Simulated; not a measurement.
## Response to strain in Co2NiO4

Start from a hypothetical polymorph of Co2NiO4, not the known spinel (space group I-4, No. 82; a = 4.565 Å, c = 7.935 Å; antiferromagnetic (moments cancel)). Axes: x, y, z lie along a, b, c of the conventional cell.

Strains are applied to the cell and any free atomic positions relax; under biaxial strain the out-of-plane vector relaxes too.

Calculations: plane-wave PAW DFT at the PBEsol level (unnamed code 420 eV), no spin-orbit coupling.

Notes on the quantities. pressure: mean of the normal stresses, compression positive.

| variant | pressure | volume per atom | magnetic state |
|---|---|---|---|
| base | 0.0 GPa | 11.81 Å³ | antiferromagnetic (moments cancel) |
| biaxial strain −2.55 %, plane normal [001], relaxed out of plane | 0.5 GPa | 11.71 Å³ | ferrimagnetic |
| biaxial strain +4.80 %, plane normal [001], relaxed out of plane | -1.4 GPa | 11.69 Å³ | ferrimagnetic |
| isotropic strain +0.18 % | -0.5 GPa | 11.88 Å³ | antiferromagnetic (moments cancel) |

In both biaxial rows the small Ni moment points the other way than in the base, so their differences from the base mix strain with a change of magnetic state. Other magnetic orders, which may lie lower in energy, were not ruled out. Without a gap, meshes like the base's 12×12×12 leave anisotropic stresses uncertain by several tenths of a GPa, and small strain energies with them. Stability against distortions was not tested. Seeded moments were not kept for biaxial strain −2.55 %, plane normal [001], relaxed out of plane, the base and biaxial strain +4.80 %, plane normal [001], relaxed out of plane. No Hubbard U is applied, and correlation can decide whether such a compound is a metal.
